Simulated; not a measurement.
# Band edges of zincblende GaSb (F-43m) under hydrostatic pressure

Cell and atoms are relaxed with PBEsol to each stress (compression positive); bands and masses by r2SCAN with spin-orbit coupling, rigid bands (plane waves, PAW).

```yaml
crystal:
  lattice:
    - [0.00000, 3.05585, 3.05585]
    - [3.05585, 0.00000, 3.05585]
    - [3.05585, 3.05585, 0.00000]
  atoms:
    - { symbol: Ga, position: [0.00000, 0.00000, 0.00000] }
    - { symbol: Sb, position: [0.25000, 0.25000, 0.25000] }
```

```tsv
stress (GPa)	ln(V/V₀) (%)	gap (eV)	mean mₑ*
-2.70	6.07	closed	-
-1.80	3.85	closed	-
0	0	0.275	-
0.90	-1.73	0.406	0.056
1.80	-3.30	0.527	0.130
3.60	-6.11	0.628	0.150
5.40	-8.59	0.689	0.182
```

 Masses are conductivity masses at 300 K in electron masses, harmonic means over x, y and z. Closed means a gap under a few hundredths of an eV.

Estimate the bulk modulus from the two loads next to zero.

B ≈ −Δp/Δln V = 2.70 GPa/5.58 % = 48 GPa (PBEsol), a mean over this interval.

Masses are those of dilute carriers in rigid bands with one relaxation time, without polarons. Third decimals of gaps are kept for the arithmetic. Every relaxation keeps the zincblende phase (space group F-43m under this load), so a transition, a distortion that breaks the symmetry or fracture can't show. The smearing differs between some rows.
